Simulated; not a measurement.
# Pressure series in CsSnI3

The reference is CsSnI3 in the cubic perovskite structure (space group Pm-3m, No. 221).

```yaml
crystal:
  lattice:
    - [6.22511, 0.00000, 0.00000]
    - [0.00000, 6.22511, 0.00000]
    - [0.00000, 0.00000, 6.22511]
  atoms:
    - { symbol: Cs, position: [0.00000, 0.00000, 0.00000] }
    - { symbol: Sn, position: [0.50000, 0.50000, 0.50000] }
    - { symbol: I, position: [0.00000, 0.50000, 0.50000] }
    - { symbol: I, position: [0.50000, 0.50000, 0.00000] }
    - { symbol: I, position: [0.50000, 0.00000, 0.50000] }
```

Cell and atoms are relaxed at each pressure.

Method: r2SCAN, PAW, 500 eV (spin-orbit coupling left out), earlier PAW set.

```tsv
case	volume per atom	band gap
base	48.25 Å³	0.46 eV
pressure −2 GPa	57.19 Å³	1.14 eV
pressure −1 GPa	51.56 Å³	0.76 eV
pressure 0.3 GPa	47.45 Å³	0.38 eV
pressure 0.7 GPa	46.49 Å³	0.28 eV
pressure 1.5 GPa	44.82 Å³	0.09 eV
pressure 3 GPa	42.43 Å³	zero
pressure 5 GPa	40.03 Å³	zero
pressure 7.5 GPa	37.80 Å³	zero
pressure 10 GPa	36.05 Å³	zero
```

A case with no gap was solved on a k-mesh chosen for an insulator, which is coarse for it. Spin-orbit coupling, missing from the scalar runs, can matter with I. Load acts through the strain it causes; cell and atoms are relaxed under it. Whether these cells are dynamically stable was not tested. Competing high-pressure phases were not computed. All final runs are without spin polarisation. Many cubic perovskites are stable only at high temperature; tilts and polar distortions were not tested. A zero or small gap of CsSnI3 under pressure 0.7 GPa, CsSnI3 under pressure 1.5 GPa, CsSnI3 under pressure 3 GPa and CsSnI3 under pressure 5 GPa can be the functional's error rather than a property of the material.
